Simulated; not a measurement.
Take InSb in the zinc blende structure (space group F-43m, No. 216; a = 6.556 Å) as the base. Axes: x, y, z lie along the cube axes.

Structures relaxed with r2SCAN, PAW, 500 eV (spin-orbit coupling left out).

Base:

Simulated powder pattern, Co Kα, λ = 1.79026 Å (kinematic, ideal powder, no thermal factors, no anomalous dispersion; the 14 strongest lines at most, above 2 %, up to 2θ = 90°):

```tsv
2θ (°)	I/Imax (%)	hkl
27.36	100	(111)
45.43	78	(220)
53.85	47	(311)
66.21	13	(400)
73.05	19	(331)
83.96	27	(422)
```

It is then changed as follows: uniaxial strain ε_yy = −2.13 %, all other strain components held at zero; the atoms relax in the strained cell.

After the change:

Simulated powder pattern, Co Kα, λ = 1.79026 Å (kinematic, ideal powder, no thermal factors, no anomalous dispersion; the 14 strongest lines at most, above 2 %, up to 2θ = 90°):

| 2θ (°) | I/Imax (%) | hkl |
|---|---|---|
| 27.56 | 100 | (111) |
| 45.43 | 26 | (220) |
| 45.96 | 51 | (202) |
| 53.97 | 32 | (311) |
| 54.89 | 15 | (113) |
| 66.21 | 8.7 | (400) |
| 67.84 | 4.0 | (004) |
| 73.15 | 6.5 | (331) |
| 73.93 | 13 | (313) |
| 84.34 | 18 | (422) |
| 85.47 | 8.9 | (224) |

The indices refer to the base's conventional cell, with its axes renamed after the change so that the strained axis (y) is the third one, l; one index is shown for lines that coincide. The space group is now I-4m2 (No. 119).

No phonon test of stability was made. All final runs are without spin polarisation. Gaps under 0.05 eV, about the width of the smearing, are given as zero.
